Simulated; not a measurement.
The reference is VCu$_{3}$O$_{4}$ (space group I-42m, No. 121; a = 4.5054 Å, c = 8.8738 Å; a cell from a computed database, its experimental status unchecked). Axes: x, y, z lie along a, b, c of the conventional cell.

Level of theory: PBEsol (PAW, no spin-orbit coupling).

One thing is altered: uniaxial strain ε_yy = +0.94 %, all other strain components held at zero; the atoms relax in the strained cell.

### Question
Predict the stress tensor and what it implies for the stiffness.

### Answer
Stress of the strained cell less that of the base (GPa, compression positive):
```
  -1.36    0.00    0.00
   0.00   -1.35    0.00
   0.00    0.00   -1.20
```

Then −Δσ_ii/ε with ε = 0.0094 gives relaxed-ion elastic constants: C22 ≈ 144 GPa, C12 ≈ 144 GPa and C23 ≈ 127 GPa.

Whether these cells are dynamically stable was not tested. Starting moments died away, wholly or in part, for the base; another magnetic solution may exist. No Hubbard U is applied. All final runs are without spin polarisation.
